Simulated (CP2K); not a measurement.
## Several settings converged on AlN (zinc blende with one atom displaced, R3m, 2 atoms in the cell)

```
AlN
1.0
    3.11261     0.00000     0.00000
    1.55631     2.69560     0.00000
    1.55631     0.89853     2.54144
Al N
1 1
Cartesian
  0.04083   0.02357   0.01667
  1.55631   0.89853   0.63536
```

Base method: CP2K with PBEsol, GPW, DZVP-MOLOPT-SR-GTH basis, GTH-PBE potentials (GTH_POTENTIALS).

Base settings: CUTOFF = 400 Ry; REL_CUTOFF = 50 Ry; SMEAR/METHOD = FERMI_DIRAC; ELECTRONIC_TEMPERATURE = 580.23 K; KPOINTS/SCHEME = MONKHORST-PACK 4 4 4; GAMMA_CENTERED = T; XC_FUNCTIONAL = PBE:PBESOL; Al/BASIS_SET = DZVP-MOLOPT-SR-GTH; Al/POTENTIAL = GTH-PBE-q3; N/BASIS_SET = DZVP-MOLOPT-SR-GTH.

**The setting basis**

Level: DFT PBEsol. The MOLOPT rows use GPW with GTH-PBE potentials (GTH_POTENTIALS for the SR sets, POTENTIAL_UZH for the others). The two pob rows are all-electron GAPW, non-relativistic, so steps to and from them change the treatment of the core as well as the basis.

Moved along: Al/BASIS_SET, N/BASIS_SET, METHOD, ADDED_MOS, Al/POTENTIAL, N/POTENTIAL.

The second cell is the first with its lattice scaled by 0.98.

The mesh stays at the base's, so the ladder's end is converged at best in this setting alone.

The sets are ordered by size and need not be nested.

Only quantities that move along the ladder and can be compared are tabulated; the gap is left out on so coarse a mesh.

| basis (functions) | energy of the compressed cell less the first (meV/atom) | pressure (GPa) | largest difference of a force vector from the last step's (eV/Å) |
|---|---|---|---|
| SZV-MOLOPT-SR-GTH (8) | 69.38 | 10.81 | 0.284 |
| DZVP-MOLOPT-PBE-GTH-q3; DZVP-MOLOPT-PBE-GTH-q5 (26) | 21.56 | -0.64 | 0.016 |
| DZVP-MOLOPT-SR-GTH (26) | 22.33 | -0.43 | 0.024 |
| pob-DZVP-rev2 (32) | 34.13 | 2.33 | 0.056 |
| TZVP-MOLOPT-PBE-GTH-q3; TZVP-MOLOPT-PBE-GTH-q5 (34) | 21.01 | -0.77 | 0.015 |
| pob-TZVP-rev2 (40) | 12.66 | -3.06 | 0.037 |
| TZV2P-MOLOPT-PBE-GTH-q3; TZV2P-MOLOPT-PBE-GTH-q5 (58) | 18.19 | -1.44 | 0.000 |

Coarsest basis (functions) that holds the energy of the compressed cell less the first within 2 meV/atom: not settled: the last two steps still differ by 5.5 meV/atom, over half the tolerance, so the ladder does not show it.

Coarsest basis (functions) that holds the pressure within 0.5 GPa: not settled: the last two steps still differ by 1.6 GPa, over half the tolerance, so the ladder does not show it.

Coarsest basis (functions) that holds the forces within 0.02 eV/Å: not settled: the last two steps still differ by 0.037 eV/Å, over half the tolerance, so the ladder does not show it.

**The setting rel cutoff**

The second cell is the first with its lattice scaled by 0.98.

The mesh stays at the base's, so the ladder's end is converged at best in this setting alone.

Only quantities that move along the ladder and can be compared are tabulated; the gap is left out on so coarse a mesh.

```tsv
REL_CUTOFF	free energy less the last step's (meV/atom)	energy of the compressed cell less the first (meV/atom)	pressure (GPa)	largest difference of a force vector from the last step's (eV/Å)
10 Ry	-89.47	30.11	1.47	0.059
20 Ry	-3.84	23.19	-0.20	0.002
30 Ry	-0.19	22.39	-0.42	0.000
40 Ry	0.00	22.33	-0.43	0.000
50 Ry	0.00	22.33	-0.43	0.000
60 Ry	0.00	22.33	-0.43	0.000
80 Ry	0.00	22.33	-0.43	0.000
100 Ry	0.00	22.33	-0.43	0.000
```

Coarsest REL_CUTOFF that holds the forces within 0.01 eV/Å of the last step, with all finer ones: 20 Ry; the step before is off by 0.059 eV/Å.

Coarsest REL_CUTOFF that holds the energy of the compressed cell less the first within 0.5 meV/atom of the last step, with all finer ones: 30 Ry; the step before is off by 0.86 meV/atom.

Coarsest REL_CUTOFF that holds the free energy within 2 meV/atom of the last step, with all finer ones: 30 Ry; the step before is off by 3.8 meV/atom.

The energy difference between the two cells stays within 1 meV/atom of the last step's from 20 Ry on, the total only from 30 Ry on: much of the error is common to both cells and cancels.

On the base run: the starting cell has typed, rounded lattice constants, without a prior relaxation at this level. Its lattice was rescaled by up to half a per cent. One atom was moved a little off its site on purpose. Values carry the incompleteness of an atom-centred basis. The potentials were made for another functional than the one used.
